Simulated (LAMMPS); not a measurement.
One dislocation in Cu (fcc), relaxed from three starting splits (in glide steps) in cylinders with a held elastic rim. Each start ends in a different core, so the two higher ones are metastable. Under load both shift abruptly at 0.2 to 0.3 GPa, long before they glide, so their critical stresses belong to rearranged cores, not to the relaxed ones listed, and are far above what moves this dislocation in real copper. The energy still falls at the widest start, so the lowest core may be wider yet: in real copper this dislocation splits into two well-separated Shockley partials.

Computed with classical force field (static), pair style meam, file library.meam (library.meam-Cu) (LAMMPS).

```
dislocation                                 core energy         K  ribbon            critical stress
------------------------------------------  -----------  --------  ------  -------------------------
1/2<110> edge, start split 0, period 4.4 Å    0.32 eV/Å  74.7 GPa     0 Å  between 1790 and 2000 MPa
1/2<110> edge, start split 3, period 4.4 Å    0.17 eV/Å  74.7 GPa   2.8 Å  between 1420 and 1600 MPa
1/2<110> edge, start split 6, period 4.4 Å    0.10 eV/Å  74.7 GPa   4.1 Å                          -
```

Caution: a held rim pushes back on a moving core: stresses under about 20 MPa are upper bounds.

Caution: the potential MEAM library.meam-Cu is a first-neighbour MEAM set with a 4 Å cutoff, used here without a parameter file and away from the static properties it was fitted to.
